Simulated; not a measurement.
A self-consistent single point of CaMg7 (P-6m2, 8 atoms in the cell) with the unnamed code.

Level of theory: LDA (PW92), PAW files made with PBE (plane waves; the unnamed code).

```yaml
crystal:
  lattice:
    - [6.78999, 0.00000, 0.00000]
    - [-3.39500, 5.88030, 0.00000]
    - [0.00000, 0.00000, 5.37007]
  atoms:
    - { symbol: Ca, position: [0.00000, 0.00000, 0.50000] }
    - { symbol: Mg, position: [0.00463, 0.50231, 0.50000] }
    - { symbol: Mg, position: [0.49768, 0.99537, 0.50000] }
    - { symbol: Mg, position: [0.49768, 0.50231, 0.50000] }
    - { symbol: Mg, position: [0.17020, 0.34040, 0.00000] }
    - { symbol: Mg, position: [0.17020, 0.82980, 0.00000] }
    - { symbol: Mg, position: [0.65960, 0.82980, 0.00000] }
    - { symbol: Mg, position: [0.66667, 0.33333, 0.00000] }
```

Reference input (self-consistent single point, DFT, PBEsol, plane waves, PAW files made with PBE): basis.ecutwfc = 420 eV; kpoints.mp_grid.grid = 4 4 5; hamiltonian.xc = pbesol; hamiltonian.pseudopotentials = {kind: paw} (the program's default PAW files); scf.occupations.method = fermi_dirac; scf.occupations.width = 0.1 eV. This run's input differs from it in these lines:

Unnamed-code input:
```diff
@@ -19,3 +19,3 @@
 hamiltonian:
-  xc: pbesol
+  xc: lda
   pseudopotentials: { paw: { folder: ./paw }, kind: paw }
```

The program printed (abridged):

```
SCF iter   1: F=—  HF=-15084.863779 eV  |F-HF|=—  |Δ(HF+E_count)|=         —  Δρ=2.56e-2  dr2=5.79e0  ethr=3.10e-3  ⟨swp⟩=10.8  Hψ=2699  notcnv=0
all-band conjugate gradients solve this SCF's bands
preconditioner: auto → Kerker (q_TF=auto, 2.315 Å⁻¹)
SCF iter   2: F=—  HF=-15083.954431 eV  |F-HF|=—  |Δ(HF+E_count)|=   9.09e-1  Δρ=1.16e-2  dr2=1.14e0  ethr=3.10e-3  ⟨swp⟩=3.2  Hψ=952  notcnv=0
   [... lines left out ...]
SCF iter   5: F=—  HF=-15083.656907 eV  |F-HF|=—  |Δ(HF+E_count)|=   3.11e-4  Δρ=2.67e-4  dr2=2.61e-4  ethr=2.74e-6  ⟨swp⟩=2.1  Hψ=1025  notcnv=0
SCF iter   6: F=—  HF=-15083.656835 eV  |F-HF|=—  |Δ(HF+E_count)|=   7.27e-5  Δρ=6.75e-5  dr2=3.34e-5  ethr=3.26e-7  ⟨swp⟩=2.8  Hψ=1066  notcnv=0
SCF iter   7: F=—  HF=-15083.656804 eV  |F-HF|=—  |Δ(HF+E_count)|=   3.03e-5  Δρ=1.14e-5  dr2=2.81e-7  ethr=4.17e-8  ⟨swp⟩=2.0  Hψ=667  notcnv=0
SCF iter   8: F=-15083.656804 eV  HF=-15083.656804 eV  |F-HF|=1.08e-8  |Δ(HF+E_count)|=   2.57e-8  Δρ=2.83e-6  dr2=3.06e-8  ethr=1.25e-10  ⟨swp⟩=8.5  Hψ=2644  notcnv=0
SCF 1 converged in 8 iterations: F = -15083.656804 eV  dr2 = 3.06e-8
Free energy (F): -15083.656804 eV
Internal energy: -15083.538376 eV  (E = F + TS)
E sigma→0 (E₀):  -15083.597590 eV
Entropy (-TS):   -0.118429 eV (-14.804 meV/atom)
Fermi energy:    4.743232 eV
--- Forces (eV/Å), atoms counted from 1 ---
  atom   1  Ca     0.00000000    -0.00000000     0.00000000
  atom   2  Mg     0.02722239     0.01571686     0.00000000
  atom   3  Mg     0.00000000    -0.03143371     0.00000000
  atom   4  Mg    -0.02722239     0.01571685     0.00000000
  atom   5  Mg    -0.00000000     0.09017174     0.00000000
  atom   6  Mg     0.07809102    -0.04508587     0.00000000
  atom   7  Mg    -0.07809101    -0.04508587     0.00000000
  atom   8  Mg     0.00000000    -0.00000000     0.00000000
--- Stress (GPa, compression-positive) ---
       -3.504006      -0.000000       0.000000
       -0.000000      -3.504006      -0.000000
        0.000000      -0.000000      -3.586573
  P = ⅓ Tr σ = -3.5315 GPa (-35.315 kbar)
  The stress holds the Pulay correction. Without it, at fixed plane waves, as pw.x and ABINIT print it: P = -3.5373 GPa
```

The run converged in 8 iterations. Against the reference run the pressure goes from -2.43 to -3.53 GPa and the largest force goes from 0.098 to 0.090 eV/Å.

The starting cell comes from a database of computed structures (which also holds hypothetical and non-ambient phases and stackings), without a prior relaxation at this level. Its lattice was rescaled by a random factor within 2.5 % of one. With a pressure of about -4 GPa the cell is away from its equilibrium volume at this level. The unnamed code's pressure includes its estimate of the finite-basis (Pulay) stress.
